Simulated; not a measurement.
```cif
data_BaO3Sn
_chemical_formula_sum 'Ba1 Sn1 O3'
_space_group_name_H-M_alt 'Pm-3m'
_space_group_IT_number 221
_space_group_name_Hall '-P 4 2 3'
_cell_length_a 4.12190
_cell_length_b 4.12190
_cell_length_c 4.12190
_cell_angle_alpha 90.000
_cell_angle_beta 90.000
_cell_angle_gamma 90.000
loop_
_atom_site_label
_atom_site_type_symbol
_atom_site_symmetry_multiplicity
_atom_site_Wyckoff_symbol
_atom_site_fract_x
_atom_site_fract_y
_atom_site_fract_z
_atom_site_occupancy
Ba1 Ba 1 b 0.50000 0.50000 0.50000 1
Sn1 Sn 1 a 0.00000 0.00000 0.00000 1
O1 O 3 d 0.00000 0.00000 0.50000 1
```

Levels: band masses from r2SCAN, rigid bands; dielectric response from the program with PBE, on a larger cubic cell (a = 4.176 Å).

Problem. Estimate the Fröhlich constants, and say for each carrier whether a simple formula can give the polar-limited mobility at 300 K.

Solution. electrons: mass 0.20 mₑ, α = 1.15, intermediate coupling to a stiff mode, where neither simple mobility formula holds; holes: mass 1.93 mₑ, α = 3.5, intermediate coupling to a stiff mode, where neither simple mobility formula holds (ε∞ 5.2, static ε 25, LO 48 meV).

Model: isotropic Fröhlich coupling of one parabolic band to one effective longitudinal optical (LO) phonon, from the dielectric constants and phonon modes at the zone centre, chosen so that α equals the sum over the polar modes. Acoustic, nonpolar, intervalley and impurity scattering are left out, and they lower the mobility further; with several valleys or bands the averaged mass is a rough stand-in. Semilocal functionals tend to overestimate ε∞, which makes α low and the mobility high.
